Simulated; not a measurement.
Start from TiS$_{2}$ in the CdI2 type structure (space group P-3m1, No. 164; layered, stacked along the Cartesian z axis; relaxed with 0.1 eV smearing).

```
TiS2
1.0
    3.29720     0.00000     0.00000
   -1.64860     2.85546     0.00000
    0.00000     0.00000     5.33696
Ti S
1 2
Direct
  0.00000   0.00000   0.00000
  0.33333   0.66667   0.26904
  0.66667   0.33333   0.73096
```

Cartesian axes are those of the cell as printed.

The values are results of PBEsol-D3(BJ)/PAW, no spin-orbit coupling, not measurements.

One thing is altered: uniaxial strain ε_xx = +0.39 %, all other strain components held at zero, atoms relaxed at fixed cell.

Question: What does the calculation give for the stress after the change?

Answer: The stress (xx, yy, zz, yz, xz, xy; compression positive) is (-0.6, -0.1, 0.0, 0.1, 0.0, 0.0) GPa.

Stability against distortions was not tested. The final runs are not spin-polarised.
